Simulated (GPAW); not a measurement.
Input and output of a self-consistent single point for Ru (P6_3/mmc, 4 atoms in the cell) (GPAW).

Computed with PBE, GPAW PAW datasets PBE (gpaw-data 1.0.1) (plane waves; GPAW).

```
Ru
1.0
    2.66943     0.00000     0.00000
   -1.33471     2.31179     0.00000
    0.00000     0.00000     8.58890
Ru
4
Cartesian
  0.00000   0.00000   0.00000
  0.00000   0.00000   4.29445
  0.00000   1.54119   2.14722
  1.33471   0.77060   6.44167
```

Reference input (self-consistent single point, DFT PBE, plane waves, GPAW PAW datasets PBE (gpaw-data 1.0.1)): mode = pw; ecut = 550 eV; xc = PBE; kpts = 11 11 3; mesh shift (steps) = 0 0 0; occupations.name = methfessel-paxton; occupations.width = 0.1 eV; occupations.order = 1; nbands = -8; convergence.density = 1e-05 e/electron; convergence.energy = 1e-05 eV/electron; symmetry.symmorphic = false. This run's input differs from it in these lines:

```diff
@@ -16,3 +16,3 @@
             xc='PBE',
-            kpts=(11, 11, 3),
+            kpts={'size': (13, 13, 4), 'gamma': True},
             occupations={'name': 'methfessel-paxton', 'width': 0.1, 'order': 1},
```

Log, with long lists cut:

```
     iter     time        total  log10-change:
                         energy   eigst   dens
iter:   1 --:--:--   -40.441413
iter:   2 --:--:--   -39.934590   -1.38  -1.32
iter:   3 --:--:--   -41.140879   -0.22  -1.34
iter:   4 --:--:--   -38.005172   -1.42  -1.36
iter:   5 --:--:--   -37.490259   -1.23  -1.73
   [... 2 lines left out ...]
iter:   8 --:--:--   -37.427916   -5.98  -2.98
iter:   9 --:--:--   -37.427058   -4.89  -2.97
iter:  10 --:--:--   -37.425985   -4.22  -3.11
iter:  11 --:--:--   -37.425963   -4.92  -3.59
iter:  12 --:--:--   -37.425899c  -5.58  -3.61
iter:  13 --:--:--   -37.425909c  -6.19  -3.98
iter:  14 --:--:--   -37.425898c  -6.18  -4.05
iter:  15 --:--:--   -37.425893c  -6.48  -4.22
iter:  16 --:--:--   -37.425892c  -8.32c -4.89
iter:  17 --:--:--   -37.425892c  -9.15c -5.03c
Converged after 17 iterations.

Dipole moment: (0.000000, -0.000000, 0.000000) |e|*Ang

Energy contributions relative to reference atoms: (reference = -492980.499932)

Kinetic:         +2.472533
Potential:      -14.595089
External:        +0.000000
XC:             -24.528133
Entropy (-ST):   -0.000762
Local:           -0.774696
SIC:             +0.000000
--------------------------
Free energy:    -37.426146
Extrapolated:   -37.425892

Showing only first 2 kpts
 Kpt  Band  Eigenvalues  Occupancy
  0    30     11.67605    2.00000
  0    31     13.03902    2.00000
  0    32     13.03903    2.00000
  0    33     13.78385    2.05327

  1    30     11.91687    2.00000
  1    31     13.17997    2.00000
  1    32     13.17998    2.00000
  1    33     13.70188    2.02625

Fermi level: 13.88538

No gap
No difference between direct/indirect transitions
Energy (eV): -37.425892

Forces in eV/Ang:
  0 Ru   -0.00000    0.00000    0.00000
  1 Ru   -0.00000    0.00000    0.00000
  2 Ru    0.00000   -0.00000   -0.00000
  3 Ru    0.00000    0.00000    0.00000

Stress tensor:
    -0.081884    -0.000000     0.000000
    -0.000000    -0.081884     0.000000
     0.000000     0.000000    -0.077589
Stress (GPa, Voigt): [-13.1193 -13.1193 -12.4312   0.       0.      -0.    ]
```

The run converged in 17 iterations. GPAW prints stress with tension positive. Against the reference run the free energy goes up by 3.1 meV/atom and the pressure stays near 12.89 GPa while the zz stress (positive for compression) goes from 13.61 to 12.43 GPa.

The starting cell was generated: these elements placed on a structure prototype, without a prior relaxation; it need not be a known phase or ordering of this composition. Its lattice was rescaled by a random factor within 2.5 % of one. Spin polarisation is off. With a pressure of about 13 GPa the cell is away from its equilibrium volume at this level.

Cost on one core of a shared machine: roughly 2 min.
